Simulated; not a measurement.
The parent structure is MgSe in the rock salt structure (space group Fm-3m, No. 225; a = 5.472 Å). Axes: x, y, z lie along the cube axes.

The values are results of DFT with r2SCAN, PAW potentials and a 500 eV plane-wave cutoff, spin-orbit coupling left out, not measurements.

Before the change:

Pressure: -0.01 GPa
Shortest interatomic distance: 2.736 Å
Valence-band top at Γ: 0.00, 0.00, 0.00 eV

It is then changed as follows: uniaxial strain ε_zz = +1.50 %, all other strain components held at zero; the atoms relax in the strained cell.

Problem. What does the calculation give for the pressure, energy relative to the base, shortest interatomic distance and valence-band top at Γ after the change?

Solution. The pressure (mean of the normal stresses, compression positive) falls by 0.93 GPa, from -0.01 GPa to -0.94 GPa; the energy increases by 1.7 meV/atom; the shortest interatomic distance remains 2.736 Å; the valence-band top at Γ (three highest levels, from the VBM) becomes 0.00, -0.07, -0.07 eV (base: 0.00, 0.00, 0.00 eV).

The levels and masses belong to the bands next to the band gap. Stability against distortions was not tested.
